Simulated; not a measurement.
Seebeck coefficient (μV/K, mean over directions) of p-type BeSe (F-43m) against carrier density, the program with PBEsol with spin-orbit coupling, rigid bands. Computed gap 2.32 eV; densities at which minority carriers matter at this gap, or further valleys turn the trend, are left out. Conductivity mass 0.56 mₑ (harmonic mean over directions), N_v = 2.2e19 cm⁻³ at 300 K.

```csv
hole density,300 K,500 K
1e16 cm⁻³,881,958
1e17 cm⁻³,683,…
1e18 cm⁻³,485,561
3e18 cm⁻³,391,467
1e19 cm⁻³,290,365
3e19 cm⁻³,203,274
1e20 cm⁻³,…,184
3e20 cm⁻³,74,118
1e21 cm⁻³,42,…
```

Problem. Complete the blanks.

Solution. 
- 1e17 cm⁻³, 500 K: 759
- 1e20 cm⁻³, 300 K: 123
- 1e21 cm⁻³, 500 K: 69

Rigid bands with a gap fixed in temperature, one relaxation time for all states, no polarons or phonon drag, and whether or not such doping can be reached.
